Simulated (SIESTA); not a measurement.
Worked example: self-consistent single point of V₂AsC (P6_3/mmc, 8 atoms in the cell) in SIESTA.

Method of the run: SIESTA with LDA PW92, numerical atomic orbitals DZP, PseudoDojo LDA standard norm-conserving potentials (rewritten from UPF to PSML).

The change in words: lattice scaled by 0.98. Reference geometry:
```xyz
8
Lattice="3.1143 0.0000 0.0000 -1.5572 2.6971 0.0000 0.0000 0.0000 11.2516" Properties=species:S:1:pos:R:3 pbc="T T T"
V      1.5572     0.8990     6.6599
V      0.0000     1.7980     4.5917
V      0.0000     1.7980     1.0341
V      1.5572     0.8990    10.2175
As     1.5572     0.8990     2.8129
As     0.0000     1.7980     8.4387
C      0.0000     0.0000     5.6258
C      0.0000     0.0000     0.0000
```

Reference input (self-consistent single point, DFT, LDA PW92, numerical atomic orbitals DZP, PseudoDojo LDA standard norm-conserving potentials (rewritten from UPF to PSML)): XC.functional = LDA; XC.authors = PW92; potentials = PseudoDojo LDA standard; PAO.BasisSize = DZP; PAO.EnergyShift = 0.01 Ry; MeshCutoff = 300 Ry; kgrid.MonkhorstPack = 9 9 2; OccupationFunction = FD; ElectronicTemperature = 1160.45 K; MaxSCFIterations = 150; SCF.Mixer.Method = Broyden; SCF.Mixer.Weight = 0.1. This run's input differs from it in these lines:

```diff
@@ -13,5 +13,5 @@
 %block LatticeVectors
-     3.114310000    0.000000000    0.000000000
-    -1.557155000    2.697072000    0.000000000
-     0.000000000    0.000000000   11.251590000
+     3.052024000    0.000000000    0.000000000
+    -1.526012000    2.643131000    0.000000000
+     0.000000000    0.000000000   11.026558000
 %endblock LatticeVectors
@@ -19,9 +19,9 @@
 %block AtomicCoordinatesAndAtomicSpecies
-     1.557156557    0.899023101    6.659928637  1
-    -0.000001557    1.798048899    4.591661363  1
-    -0.000001557    1.798048899    1.034133637  1
-     1.557156557    0.899023101   10.217456363  1
-     1.557156557    0.899023101    2.812897500  2
-    -0.000001557    1.798048899    8.438692500  2
-     0.000000000    0.000000000    5.625795000  3
+     1.526013526    0.881042786    6.526729946  1
+    -0.000001526    1.762088214    4.499828054  1
+    -0.000001526    1.762088214    1.013450946  1
+     1.526013526    0.881042786   10.013107054  1
+     1.526013526    0.881042786    2.756639500  2
+    -0.000001526    1.762088214    8.269918500  2
+     0.000000000    0.000000000    5.513279000  3
      0.000000000    0.000000000    0.000000000  3
```

The program printed (abridged):

```
        iscf     Eharris(eV)        E_KS(eV)     FreeEng(eV)     dDmax    Ef(eV) dHmax(eV)
   scf:    1   -13998.204940   -14099.322432   -14099.421807  1.410905 -3.941066 12.318136
   scf:    2   -14126.323762   -14114.111317   -14114.215625  0.092620 -4.399613  7.570433
   scf:    3   -14123.412127   -14123.534627   -14123.672190  0.175988 -5.256241  2.089200
   scf:    4   -14119.142806   -14122.432671   -14122.553828  0.083529 -4.931508  2.890753
   scf:    5   -14123.647443   -14123.076373   -14123.200609  0.017883 -5.015826  2.234519
   [... 8 lines left out ...]
   scf:   14   -14123.896949   -14123.896954   -14124.031634  0.000039 -5.316713  0.001372
   scf:   15   -14123.896950   -14123.896952   -14124.031634  0.000019 -5.316710  0.001187
   scf:   16   -14123.896949   -14123.896950   -14124.031634  0.000013 -5.316715  0.001055
   scf:   17   -14123.896949   -14123.896950   -14124.031634  0.000010 -5.316719  0.000979
SCF Convergence by DM+H criterion
max |DM_out - DM_in|         :     0.0000095993
max |H_out - H_in|      (eV) :     0.0009791420
SCF cycle converged after 17 iterations

Using DM_out to compute the final energy and forces

siesta: E_KS(eV) =           -14123.8969

siesta: E_KS - E_eggbox =    -14123.8969

siesta: Atomic forces (eV/Ang):
     1   -0.000030    0.000017   -0.471303
     2    0.000030   -0.000017    0.471305
     3    0.000030   -0.000017   -0.471306
     4   -0.000030    0.000017    0.471305
     5   -0.000027    0.000014   -0.000001
     6    0.000027   -0.000014    0.000001
     7    0.000000   -0.000000    0.000032
     8    0.000000   -0.000000   -0.000032
   Tot    0.000000   -0.000000    0.000000
   Max    0.471306
   Res    0.192409    sqrt( Sum f_i^2 / 3N )
   Max    0.471306    constrained

   [... lines left out ...]
siesta: FreeEng =    -14124.031634
   [... lines left out ...]
siesta:    -0.024678   -0.000000   -0.000000
siesta:    -0.000000   -0.024678    0.000000
siesta:    -0.000000    0.000000   -0.044176

siesta: Cell volume =         88.950132 Ang**3

siesta: Pressure (static):
siesta:                Solid            Molecule  Units
siesta:           0.00033956          0.00020543  Ry/Bohr**3
siesta:           0.03117726          0.01886209  eV/Ang**3
siesta:          49.95147039         30.22039411  kBar
```

The run converged in 17 iterations. Against the reference run the free energy drops by 10.6 meV/atom, the pressure goes from -9.27 to 5.00 GPa and the largest force goes from 0.740 to 0.471 eV/Å.

The starting cell comes from a database of computed structures (which also holds hypothetical and non-ambient phases and stackings), without a prior relaxation at this level. For this run, on top of that: lattice scaled by 0.98. Spin polarisation is off, so a magnetic state, if there is one, cannot be reached. Values carry the incompleteness of an atom-centred basis. With a pressure of about 5 GPa the cell is away from its equilibrium volume at this level.

Cost on one core of a shared machine: roughly 80 s.
